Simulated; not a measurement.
Consider Mg$_{3}$Sb$_{2}$ (space group P-3m1, No. 164).

Mg3Sb2 is taken in the trigonal space group P-3m1 (No. 164), Pearson symbol hP5. Conventional cell: a = b = 4.551 Å, c = 7.181 Å, α = β = 90.00°, γ = 120.00°. Sb on 2d sees 4 Mg at 2.822–2.933 Å and 3 Mg at 3.081 Å. Mg1 on 1a is coordinated by 6 Sb at 3.081 Å (octahedral). Mg2 on 2d is coordinated by 4 Sb at 2.822–2.933 Å (tetrahedral). (Neighbours: up to the widest gap in distance over summed covalent radii, below 1.35, at either atom; cation-cation and far metal-metal contacts left out.)

Levels (PAW): PBEsol (420 eV, without spin-orbit coupling); r2SCAN (500 eV, no spin-orbit coupling); HSE06 (420 eV, spin-orbit coupling left out).

One geometry, relaxed with PBEsol, under each level:

```tsv
level	band gap	lowest conduction level above the VBM at special points	pressure
PBEsol	0.15 eV	K 0.21 eV; M 0.32 eV; L 0.48 eV; Γ 1.10 eV	0.00 GPa
r2SCAN	[?]	[?]	[?]
HSE06	[?]	[?]	–
```

Give the withheld r2SCAN and HSE06 results.


- r2SCAN, band gap: 0.55 eV
- r2SCAN, lowest conduction level above the VBM at special points: K 0.55 eV; M 0.73 eV; L 0.91 eV; Γ 1.74 eV
- r2SCAN, pressure: 0.61 GPa
- HSE06, band gap: 0.61 eV
- HSE06, lowest conduction level above the VBM at special points: K 0.63 eV; M 0.77 eV; L 0.93 eV; Γ 1.76 eV

Single points use the geometry relaxed with PBEsol. Their cutoffs differ, which shifts pressures a little. HSE06 was sampled on its mesh, a few special points and the semilocal edge points, so its gap is an upper bound. With Sb present, leaving out spin-orbit coupling can change the band edges. No phonon test of stability was made. The zero or small gap of Mg3Sb2 can change with the level of theory.
